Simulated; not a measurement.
Smallest direct gap on the k points sampled of ZrO2 (Pnma, No. 62, 12 atoms in the cell; start mp-755089; a measured phase of this formula has another space group) at several levels of theory

No measured value is used here.

| level (code) | value (eV) | cell (Å³/atom) |
|---|---|---|
| LDA | 4.34 | 11.48 |
| PBEsol+SOC | 4.32 | 11.77 |
| r²SCAN+SOC | 4.86 | 11.77 |
| dielectric-dependent PBEsol hybrid | 6.16 | 11.77 |
| PBE0 | [?] | 11.77 |

Fill in the missing entries.


- PBE0, value (eV): 6.75

At these levels the smallest gap is indirect and lower: LDA 4.17, PBEsol+SOC 4.14, r²SCAN+SOC 4.74, dielectric-dependent PBEsol hybrid 6.03, PBE0 6.63 eV. Computed values are for a static lattice. Levels without +SOC have no spin–orbit coupling; where heavier elements are present it shifts gaps, mostly down, and can invert bands.  Values are at the PBEsol cell; LDA at the level's own equilibrium cell. Cutoffs and k meshes differ between the levels. The program's density-functional and Hartree–Fock values are scalar-relativistic unless marked +SOC, with PAW data made under PBE.

A start named mp-… is a Materials Project structure, which need not be a measured phase.
